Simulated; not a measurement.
Gap of a one-dimensional KI body, 8 atoms a period at several levels, all on one geometry.

```
CELL_PARAMETERS angstrom
     14.50000     0.00000     0.00000
      0.00000    14.50000     0.00000
      0.00000     0.00000     6.86404
ATOMIC_POSITIONS crystal
  K  0.38689 0.38689 0.00000
  I  0.37270 0.37270 0.50000
  I  0.37270 0.62730 0.00000
  K  0.38689 0.61311 0.50000
  I  0.62730 0.37270 0.00000
  K  0.61311 0.38689 0.50000
  K  0.61311 0.61311 0.00000
  I  0.62730 0.62730 0.50000
```

Levels: PBE (plane waves to 420 eV, PAW); PBE with spin-orbit coupling; r2SCAN (plane waves to 500 eV, PAW); HSE06 run with an electronic-structure code. Unmarked values and the geometry are of the first. Mesh 1×1×44. No spin polarisation. One-dimensional cell, images about 11 Å apart. A hypothetical model. It keeps the symmetry and period of its start, so it need not be a minimum against all distortions. Values not marked SOC lack spin–orbit coupling. On relaxing, bonds broke or formed; the geometry above is the relaxed one. HSE06 ran on a 1×1×3 mesh and at PBE's edge points.

```csv
level,gap (eV)
PBE,4.15
PBE+SOC,(withheld)
r2SCAN,4.94
HSE06,5.07
```

Fill in the missing entries.


- PBE+SOC, gap (eV): 3.94
